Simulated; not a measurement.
**Pressure series in Ca(OH)2**

Start from Ca(OH)2 (space group P-3m1, No. 164; a = 3.5612 Å, c = 4.7677 Å; layered).

Cell and atoms are relaxed at each pressure.

Levels (PAW): PBEsol (420 eV, no spin-orbit coupling); HSE06 (420 eV, no spin-orbit coupling).

Band gaps by level, all at the geometries relaxed with PBEsol:

```json
[
 {"case": "base", "PBEsol": "4.19 eV", "HSE06": "6.11 eV"},
 {"case": "pressure −2 GPa", "PBEsol": "3.86 eV", "HSE06": "5.72 eV"},
 {"case": "pressure −1 GPa", "PBEsol": "4.07 eV", "HSE06": "5.97 eV"},
 {"case": "pressure 7 GPa", "PBEsol": "4.72 eV", "HSE06": "…"},
 {"case": "pressure 15 GPa", "PBEsol": "5.12 eV", "HSE06": "…"},
 {"case": "pressure 30 GPa", "PBEsol": "4.92 eV", "HSE06": "6.96 eV"},
 {"case": "pressure 50 GPa", "PBEsol": "4.47 eV", "HSE06": "…"},
 {"case": "pressure 75 GPa", "PBEsol": "4.04 eV", "HSE06": "…"}
]
```

Problem. Complete the table.

Solution. 
- pressure 7 GPa, HSE06: 6.68 eV
- pressure 15 GPa, HSE06: 7.12 eV
- pressure 50 GPa, HSE06: 6.51 eV
- pressure 75 GPa, HSE06: 6.07 eV

Single points use the geometry relaxed with PBEsol. The hybrid gap comes from the SCF mesh plus the semilocal run's edge points and a few special points and is an upper bound. Load acts through the strain it causes; cell and atoms are relaxed under it. No phonon test of stability was made. Competing high-pressure phases were not computed. No dispersion term is included in the PBEsol runs.
